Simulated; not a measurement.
Start from an 18-atom supercell of TaSi2 (space group P6_222, No. 180; a = 4.8030 Å, c = 6.6034 Å) at its relaxed geometry.

Computed with DFT with PBE, PAW potentials and a 420 eV plane-wave cutoff, no SOC.

For the base:

```
Property    Value
--------  -------
Pressure  0.0 GPa
```

Modification: a neutral Si interstitial (started 1.72 Å from the nearest host atom), atoms relaxed at fixed cell, starting from a slightly rattled geometry.

**Question.** Estimate the effect on the final site of the added atom and pressure.

**Answer.** The final site of the added atom comes out as 4 Si at 2.19–2.21 Å and 4 Ta at 2.62–2.70 Å; the pressure goes from zero to 13.9 GPa.

In so small a cell the defect repeats every few ångströms: this is an ordered compound, not a dilute defect. The final runs are not spin-polarised. The defect cell is not spin-polarised.
